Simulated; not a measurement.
Start from GaCuSe₂ in the chalcopyrite structure (space group I-42d, No. 122; a = 5.508 Å, c = 10.962 Å). Axes: x, y, z lie along a, b, c of the conventional cell.

Level of theory: LDA (plane waves to 420 eV, PAW, spin-orbit coupling left out).

Modification: uniaxial strain ε_xx = +2.25 %, all other strain components held at zero, atoms relaxed at fixed cell.

Predict the stress tensor and what it implies for the stiffness.

Stress of the strained cell less that of the base (GPa, compression positive):
```
  -2.30    0.00    0.00
   0.00   -1.33    0.00
   0.00    0.00   -1.33
```

Then −Δσ_ii/ε with ε = 0.0225 gives secant stiffness values (nonlinear terms included at this strain): C11 ≈ 102 GPa, C12 ≈ 59 GPa and C13 ≈ 59 GPa.

Stability against distortions was not tested. All final runs are without spin polarisation.

The program is an electronic-structure code.
